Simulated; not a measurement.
Consider CuI in the zinc blende structure (space group F-43m, No. 216; a = 6.0793 Å). Axes: x, y, z lie along the cube axes.

Computed with DFT with PBE, PAW potentials and a 420 eV plane-wave cutoff, no spin-orbit coupling.

Before the change:

Band gap: 1.10 eV
Shortest interatomic distance: 2.632 Å

Modification: tensor shear ε_xy = +2.00 % (engineering shear γ = 0.0400); the atoms relax in the strained cell.

### Question
What happens to the band gap, shortest interatomic distance and stress?

### Answer
The band gap falls by 0.04 eV (1.10 eV → 1.06 eV); the shortest interatomic distance shrinks by 0.0047 Å to 2.628 Å; the stress (xx, yy, zz, yz, xz, xy; compression positive) is (0.00, 0.00, 0.00, 0.00, 0.00, -0.88) GPa.

With I present, leaving out spin-orbit coupling can change the band edges. Stability against distortions was not tested. The final runs are not spin-polarised.
